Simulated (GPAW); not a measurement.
# A self-consistent single point of GaAgSe2 (I-42d, 8 atoms in the cell) with GPAW

Method of the run: PBE, GPAW PAW datasets PBE (gpaw-data 1.0.1) (plane waves; GPAW).

Input as run:

```python
from ase import Atoms
from ase.units import GPa
from gpaw import GPAW

atoms = Atoms(['Ga', 'Ga', 'Ag', 'Ag', 'Se', 'Se', 'Se', 'Se'],
              cell=[[-2.930708, 2.930708, 5.434539],
                    [2.930708, -2.930708, 5.434539],
                    [2.930708, 2.930708, -5.434539]],
              scaled_positions=[[0.250000, 0.750000, 0.500000],
                                [0.500000, 0.500000, 0.000000],
                                [0.000000, 0.000000, 0.000000],
                                [0.750000, 0.250000, 0.500000],
                                [0.593360, 0.625000, 0.468360],
                                [0.375000, 0.843360, 0.968360],
                                [0.156640, 0.125000, 0.531640],
                                [0.875000, 0.406640, 0.031640]],
              pbc=True)

calc = GPAW(mode={'name': 'pw', 'ecut': 550},
            xc='PBE',
            kpts=(3, 3, 3),
            occupations={'name': 'fermi-dirac', 'width': 0.02},
            nbands=-8,
            convergence={'bands': -6},
            symmetry={'symmorphic': False, 'tolerance': 0.0005},
            maxiter=150,
            txt='-')

atoms.calc = calc

energy = atoms.get_potential_energy()
print('Energy (eV):', round(energy, 6))
forces = atoms.get_forces()
print('Forces (eV/Ang):')
print(forces.round(5))
stress = atoms.get_stress()
print('Stress (GPa, Voigt):', (stress / GPa).round(4))
```

The program printed (abridged):

```
Input parameters:
  convergence: {bands: -6}
  kpts: [3 3 3]
  maxiter: 150
  mode: {ecut: 550,
         name: pw}
  nbands: -8
  occupations: {name: fermi-dirac,
                width: 0.02}
  symmetry: {symmorphic: False,
             tolerance: 0.0005}
  xc: PBE

species:
  Ga:
    name: Gallium
    Z: 31.0
    valence: 3
    core: 28
    charge: 0.0
    file: Ga.PBE.gz

    # Using partial waves for Ga as LCAO basis

  Ag:
    name: Silver
    Z: 47.0
    valence: 17
    core: 30
    charge: 0.0
    file: Ag.PBE.gz

    # Using partial waves for Ag as LCAO basis

  Se:
    name: Selenium
    Z: 34.0
    valence: 6
    core: 28
    charge: 0.0
    file: Se.PBE.gz

    # Using partial waves for Se as LCAO basis

Reference energy: -659379.124288  # eV

Spin-paired calculation

Convergence criteria:
 Maximum [total energy] change in last 3 cyles: 0.0005 eV / valence electron
 Maximum integral of absolute [dens]ity change: 0.0001 electrons / valence electron
 Maximum integral of absolute [eigenst]ate change: 4e-08 eV^2 / valence electron
 Maximum number of scf [iter]ations: 150

Symmetries present (total): 8
Symmetries with fractional translations: 4
27 k-points: 3 x 3 x 3 Monkhorst-Pack grid
6 k-points in the irreducible part of the Brillouin zone
       k-points in crystal coordinates                weights
   0:     0.00000000    0.00000000    0.00000000          1/27
   1:     0.33333333   -0.33333333    0.00000000          4/27
   2:     0.33333333   -0.33333333    0.33333333          4/27
   3:     0.33333333    0.00000000    0.00000000          8/27
   4:     0.33333333    0.33333333   -0.33333333          2/27
   5:     0.33333333    0.33333333    0.33333333          8/27

Wave functions: Plane wave expansion
  Cutoff energy: 550.000 eV
  Number of coefficients (min, max): 5454, 5484
  Pulay-stress correction: 0.000000 eV/Ang^3 (de/decut=0.000000)

Occupation numbers: Fermi-Dirac:
  width: 0.0200  # eV

Eigensolver

Densities:
  Coarse grid: 40*40*40 grid
  Fine grid: 80*80*80 grid
  Total Charge: 0.000000

Density mixing:
  Method: separate
  Backend: pulay
  Linear mixing parameter: 0.05
  old densities: 5
  Damping of long wavelength oscillations: 50

Hamiltonian:
  XC and Coulomb potentials evaluated on a 80*80*80 grid
  External potential:
    NoExternalPotential

XC parameters: PBE with 2 nearest neighbor stencil

Number of atoms: 8
Number of atomic orbitals: 48
Number of bands in calculation: 40
Number of valence electrons: 64
Bands to converge: 34

Density initialized from atomic densities
  40 bands from LCAO basis set

Atomic positions and initial magnetic moments

Positions:
   0 Ga     2.930708    0.000000    2.717270    ( 0.0000,  0.0000,  0.0000)
   1 Ga     0.000000    0.000000    5.434539    ( 0.0000,  0.0000,  0.0000)
   2 Ag     0.000000    0.000000    0.000000    ( 0.0000,  0.0000,  0.0000)
   3 Ag    -0.000000    2.930708    2.717270    ( 0.0000,  0.0000,  0.0000)
   4 Se     1.465354    1.279899    4.075904    ( 0.0000,  0.0000,  0.0000)
   5 Se     4.210607    1.465354    1.358635    ( 0.0000,  0.0000,  0.0000)
   6 Se     1.465354    1.650809   -1.358635    ( 0.0000,  0.0000,  0.0000)
   7 Se    -1.279899    1.465354    6.793174    ( 0.0000,  0.0000,  0.0000)

Unit cell:
           periodic     x           y           z      points  spacing
  1. axis:    yes   -2.930708    2.930708    5.434539    40     0.1290
  2. axis:    yes    2.930708   -2.930708    5.434539    40     0.1290
  3. axis:    yes    2.930708    2.930708   -5.434539    40     0.1036

  Lengths:   6.834641   6.834641   6.834641
  Angles:  129.216880 129.216880  74.661854

Effective grid spacing dv^(1/3) = 0.1429

     iter     time        total  log10-change:
                         energy   eigst   dens
iter:   1 --:--:--   -29.403094   -0.17
iter:   2 --:--:--   -29.264271   -1.50  -1.25
iter:   3 --:--:--   -28.779410   -1.23  -1.28
iter:   4 --:--:--   -28.847282   -2.19  -1.61
iter:   5 --:--:--   -29.127286   -1.25  -1.70
iter:   6 --:--:--   -28.709149   -1.85  -1.97
iter:   7 --:--:--   -28.695457   -2.84  -2.17
iter:   8 --:--:--   -28.696875c  -4.09  -2.81
iter:   9 --:--:--   -28.695619c  -3.96  -2.89
iter:  10 --:--:--   -28.695258c  -5.13  -2.92
iter:  11 --:--:--   -28.695232c  -4.71  -3.18
iter:  12 --:--:--   -28.695189c  -5.89  -3.34
iter:  13 --:--:--   -28.695151c  -4.94  -3.51
iter:  14 --:--:--   -28.695121c  -6.36  -3.69
iter:  15 --:--:--   -28.695130c  -5.89  -3.78
iter:  16 --:--:--   -28.695124c  -6.20  -3.83
iter:  17 --:--:--   -28.695123c  -7.33  -3.95
iter:  18 --:--:--   -28.695119c  -7.01  -4.03c
iter:  19 --:--:--   -28.695119c  -7.67c -4.15c

Converged after 19 iterations.

Dipole moment: (-2.006250, 2.006250, -0.000000) |e|*Ang

Energy contributions relative to reference atoms: (reference = -659379.124288)

Kinetic:        +91.697320
Potential:      -83.431628
External:        +0.000000
XC:             -37.151249
Entropy (-ST):   -0.000000
Local:           +0.190438
SIC:             +0.000000
--------------------------
Free energy:    -28.695119
Extrapolated:   -28.695119

Showing only first 2 kpts
 Kpt  Band  Eigenvalues  Occupancy
  0    30      4.74438    2.00000
  0    31      4.99360    2.00000
  0    32      5.58059    0.00000
  0    33      7.35676    0.00000

  1    30      4.28943    2.00000
  1    31      4.46409    2.00000
  1    32      7.22029    0.00000
  1    33      7.64760    0.00000

Fermi level: 5.28710

Gap: 0.587 eV
Transition (v -> c):
  (s=0, k=0, n=31, [0.00, 0.00, 0.00]) -> (s=0, k=0, n=32, [0.00, 0.00, 0.00])
No difference between direct/indirect transitions
Energy (eV): -28.695119

Forces in eV/Ang:
  0 Ga    0.00000    0.00000    0.00000
  1 Ga    0.00000    0.00000    0.00000
  2 Ag    0.00000    0.00000    0.00000
  3 Ag    0.00000    0.00000    0.00000
  4 Se    0.00000    0.46809    0.00000
  5 Se    0.46809   -0.00000   -0.00000
  6 Se    0.00000   -0.46809    0.00000
  7 Se   -0.46809    0.00000   -0.00000

Stress tensor:
    -0.045560    -0.000000     0.000000
    -0.000000    -0.045560    -0.000000
     0.000000    -0.000000    -0.042512
Stress (GPa, Voigt): [-7.2995 -7.2995 -6.8112 -0.      0.     -0.    ]
```

The run converged in 19 iterations. GPAW prints stress with tension positive.

The starting cell comes from a database of computed structures (which also holds hypothetical and non-ambient phases and stackings), without a prior relaxation at this level. Its lattice was rescaled by a random factor within 2.5 % of one. With a pressure of about 7 GPa the cell is away from its equilibrium volume at this level.
